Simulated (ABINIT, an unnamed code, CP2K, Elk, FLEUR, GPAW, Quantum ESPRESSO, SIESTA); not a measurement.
One structure in several programs: Li3N (P6/mmm, 4 atoms in the cell)

Self-consistent single point.

```yaml
crystal:
  lattice:
    - [3.57255, 0.00000, 0.00000]
    - [-1.78628, 3.09392, 0.00000]
    - [0.00000, 0.00000, 3.81494]
  atoms:
    - { symbol: Li, position: [0.00000, 0.00000, 0.50000] }
    - { symbol: Li, position: [0.33333, 0.66667, 0.00000] }
    - { symbol: Li, position: [0.66667, 0.33333, 0.00000] }
    - { symbol: N, position: [0.00000, 0.00000, 0.00000] }
```

All programs got the same cell, k-point mesh and kind of occupations (some realise fixed ones as a very narrow smearing) (in the unnamed code's words: kpoints.mp_grid.grid = 6 6 5; scf.occupations.method = fixed); potentials, basis and cutoffs are each program's usual ones.

```tsv
code	model	pressure (GPa)	gap on the mesh (eV)	k-points	cutoff
Elk	PBE, all-electron FP-LAPW, Elk's shipped species files, LAPW+lo basis	–	1.271	21	rgkmax 8
FLEUR	PBE, all-electron FLAPW (FLEUR), scalar-relativistic valence	–	1.212	21	Kmax 3.6 1/bohr
unnamed code	PBE, default PAW files	2.64	1.197	21	30.9 Ry
Quantum ESPRESSO	PBE, SSSP 1.1.2 efficiency (PBE) pseudopotentials	2.73	1.199	21	45 Ry
ABINIT	PBE, PAW (JTH v2.0 PBE PAW)	2.75	1.195	21	26 Ha
SIESTA	GGA PBE, numerical atomic orbitals TZP, PseudoDojo PBE standard norm-conserving potentials (rewritten from UPF to PSML)	3.01	1.249	96	grid 400 Ry
CP2K	PBE, GPW, DZVP-MOLOPT-SR-GTH basis, GTH-PBE potentials (GTH_POTENTIALS)	3.95	1.282	92	grid 400 Ry
GPAW	PBE, GPAW PAW datasets PBE (gpaw-data 1.0.1)	–	1.176	21	900 eV
```

A dash marks a value that a program does not give, or that is left out as unsure.

Gaps are read on the mesh.

The spread over the programs that give each value: gap on the mesh within 0.106 eV.

The starting cell comes from a database of computed structures (which also holds hypothetical and non-ambient phases and stackings), without a prior relaxation at this level. Its lattice was rescaled by a random factor within 2.5 % of one.

Why do the programs differ, and what cannot be compared?

Differences of this kind can come from the potentials, where these differ, and from what each basis and cutoff leave unconverged. The valence holds different numbers of electrons (FLEUR 8, the unnamed code 14, Quantum ESPRESSO 14, ABINIT 14, SIESTA 14, CP2K 14, GPAW 8). The zero of total energies and Fermi levels follows the potentials and each program's conventions, so they are not compared here. SIESTA and CP2K use small atom-centred bases, whose incompleteness enters pressures, forces and empty levels differently from a plane-wave cutoff. Elk and FLEUR treat all electrons, but the usual bases taken here (sphere radii, linearisation, local orbitals, empty states) were not tested for convergence, so the values are no reference for the others. The unnamed code's pressure is given at a fixed set of plane waves, as the other plane-wave codes print theirs; with its correction for the finite basis it is 2.76 GPa (the shift shows how far the cutoff is from converged). The pressure of GPAW is left out: its cutoff lies under the one at which its stress was checked. The programs reduce the same mesh by symmetry to different extents, which changes the work and not the result. In the pressure, CP2K (by 1.22) lies more than 1 GPa from the median of the plane-wave programs.

Keys are those of the unnamed code.
